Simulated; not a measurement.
Consider the following.

```
InAs
1.0
    0.00000     3.07531     3.07531
    3.07531     0.00000     3.07531
    3.07531     3.07531     0.00000
In As
1 1
Cartesian
  0.00000   0.00000   0.00000
  1.53766   1.53766   1.53766
```

Method: PBE with spin-orbit coupling, rigid bands (plane waves, PAW). Condition of this run: hydrostatic pressure of -1.6 GPa (compression positive) (the target of the relaxation). Geometry: cell and atoms relaxed with PBEsol, then loaded as said.

Problem. Is this a good metal at this level?

Solution. No. No gap is resolved, and few carriers conduct, as in a semimetal or a zero-gap semiconductor. N(E_F) = 0.0053 states/eV a cell at 300 K and the Drude plasma energy along the best axis is 0.176 eV, tens of times under that of a simple or noble metal. The missing gap is PBE's error: real InAs is a narrow-gap semiconductor.
